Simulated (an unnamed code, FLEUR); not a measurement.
An unnamed-code input for a self-consistent single point of Y (P1, 4 atoms in the cell) (DFT, PBE, plane waves, PAW files):

Unnamed-code input:
```yaml
# Y
crystal:
  lattice:
    - [3.548798, 0.000000, 0.000000]
    - [-1.774399, 3.073349, 0.000000]
    - [0.000000, 0.000000, 11.418279]
  atoms:
    - { symbol: Y, position_ang: [0.033987, -0.043691, 0.078923] }
    - { symbol: Y, position_ang: [0.040421, 0.031453, 5.722556] }
    - { symbol: Y, position_ang: [0.014114, 1.999398, 2.698630] }
    - { symbol: Y, position_ang: [1.685880, 1.086186, 8.627309] }
kpoints:
  mp_grid: { grid: [6, 6, 2] }
hamiltonian:
  xc: pbe
  pseudopotentials: { paw: { folder: ./paw }, kind: paw }
scf:
  occupations: { method: fermi_dirac, width: 0.1 eV }
output:
  forces: true
  eigenvalues: true
  stress: true
```

Problem. Give the FLEUR input for the same structure, mesh, smearing and functional.

Solution. One input that does it (others would too):

Input of the input generator:

```
Y
&input film=f /
6.7062560506 0.0000000559 0.0000000000
-3.3531280737 5.8077880761 0.0000000000
0.0000000000 0.0000000000 21.5774201246
1.0
1.0 1.0 1.0

4
39 0.0024690000 -0.0142160000 0.0069120000
39 0.0165070000 0.0102340000 0.5011750000
39 0.3292570000 0.6505600000 0.2363430000
39 0.6517670000 0.3534210000 0.7555700000

&comp jspins=1 /
&kpt div1=6 div2=6 div3=2 gamma=t /
&end /
```

```xml
<?xml version="1.0" encoding="UTF-8" standalone="no"?>
<fleurInput fleurInputVersion="0.39">
   <comment>
      Y                                                                                                   
   </comment>
   <calculationSetup>
      <cutoffs Kmax="3.8" Gmax="13.3" GmaxXC="13.3" numbands="0"/>
      <scfLoop itmax="60" minDistance="0.00001" maxIterBroyd="25" imix="Anderson" alpha="0.05" precondParam="0.0" spinf="2.0"/>
      <coreElectrons ctail="T" frcor="F" kcrel="0" coretail_lmax="0"/>
      <xcFunctional name="pbe" relativisticCorrections="F"/>
      <magnetism jspins="1"/>
      <soc l_soc="F" theta="0.0" phi="0.0" spav="F"/>
      <expertModes spex="0" secvar="F"/>
      <geometryOptimization l_f="T" forcealpha="1.0" forcemix="BFGS" epsdisp="0.00001" epsforce="0.00001"/>
      <ldaU l_linMix="F" mixParam="0.05" spinf="1.0"/>
   </calculationSetup>
   <cell>
      <bzIntegration valenceElectrons="44.0" mode="hist" fermiSmearingEnergy="0.00367493">
         <kPointListSelection listName="default-1"/>
         <!-- k-points included here -->
         <xi:include xmlns:xi="http://www.w3.org/2001/XInclude" href="kpts.xml"> </xi:include>
      </bzIntegration>
      <!-- symmetry operations included here -->
      <xi:include xmlns:xi="http://www.w3.org/2001/XInclude" href="sym.xml"> </xi:include>
      <bulkLattice scale="1.0">
         <bravaisMatrix>
            <row-1>    6.7062560506000004     0.0000000559000000     0.0000000000000000</row-1>
            <row-2>   -3.3531280737000002     5.8077880760999996     0.0000000000000000</row-2>
            <row-3>    0.0000000000000000     0.0000000000000000    21.5774201245999997</row-3>
         </bravaisMatrix>
      </bulkLattice>
   </cell>
   <atomSpecies>
      <species name="Yttrium (Y)" element="Y" atomicNumber="39">
         <mtSphere radius="2.68" gridPoints="925" logIncrement="0.014"/>
         <atomicCutoffs lmax="10" lnonsphr="8"/>
         <electronConfig flipSpins="F">
            <coreConfig>(1s1/2) (2s1/2) (2p1/2) (2p3/2) (3s1/2) (3p1/2) (3p3/2) (3d3/2) (3d5/2)</coreConfig>
            <valenceConfig>(4s1/2) (4p1/2) (4p3/2) (5s1/2) (4d3/2) (4d5/2)</valenceConfig>
            <stateOccupation state="(4d3/2)" spinUp="0.2" spinDown="0.2"/>
            <stateOccupation state="(4d5/2)" spinUp="0.3" spinDown="0.3"/>
         </electronConfig>
         <energyParameters s="5" p="5" d="4" f="4"/>
         <lo type="SCLO" l="0" n="4" eDeriv="0"/>
         <lo type="SCLO" l="1" n="4" eDeriv="0"/>
      </species>
   </atomSpecies>
   <atomGroups>
      <atomGroup species="Yttrium (Y)">
         <relPos label="                   1">.0024690000 -.0142160000 .0069120000</relPos>
         <force calculate="T" relaxXYZ="TTT"/>
      </atomGroup>
      <atomGroup species="Yttrium (Y)">
         <relPos label="                   2">.0165070000 .0102340000 -.4988250000</relPos>
         <force calculate="T" relaxXYZ="TTT"/>
      </atomGroup>
      <atomGroup species="Yttrium (Y)">
         <relPos label="                   3">.3292570000 -.3494400000 .2363430000</relPos>
         <force calculate="T" relaxXYZ="TTT"/>
      </atomGroup>
      <atomGroup species="Yttrium (Y)">
         <relPos label="                   4">-.3482330000 .3534210000 -.2444300000</relPos>
         <force calculate="T" relaxXYZ="TTT"/>
      </atomGroup>
   </atomGroups>
   <output dos="F" band="F" slice="F">
      <checks vchk="F" cdinf="F"/>
      <bandDOS minEnergy="-.5*Htr" maxEnergy="0.5*Htr" sigma="0.015" storeEVData="T"/>
      <vacuumDOS vacdos="F" integ="F" star="F" nstars="0" locx1="0.0" locy1="0.0" locx2="0.0" locy2="0.0" nstm="0" tworkf="0.0"/>
      <unfoldingBand unfoldBand="F" supercellX="1" supercellY="1" supercellZ="1"/>
      <plotting iplot="0" polar="F">
         <plot TwoD="T" vec1="  1.0  0.0  0.0" vec2="  0.0  1.0  0.0" vec3="  0.0  0.0  1.0" zero="  0.0  0.0  0.0" file="plot"/>
      </plotting>
      <chargeDensitySlicing numkpt="0" minEigenval="0.0" maxEigenval="0.0" nnne="0" pallst="F"/>
      <specialOutput eonly="F"/>
      <magneticCircularDichroism mcd="F" energyLo="-10.0" energyUp="0.0"/>
   </output>
  <!-- We include the file relax.xml here to enable relaxations (see documentation) -->
  <xi:include xmlns:xi="http://www.w3.org/2001/XInclude" href="relax.xml"> <xi:fallback/> </xi:include>
</fleurInput>
```

Basis, cutoffs, solver keys and any potentials are the target program's own. This input uses DFT, PBE, all-electron FLAPW (FLEUR), scalar-relativistic valence.

The starting cell was generated: these elements placed on a structure prototype, without a prior relaxation; it need not be a known phase or ordering of this composition. Its atoms were displaced at random from the sites of space group no. 194. For this run, on top of that: lattice scaled by 0.98.
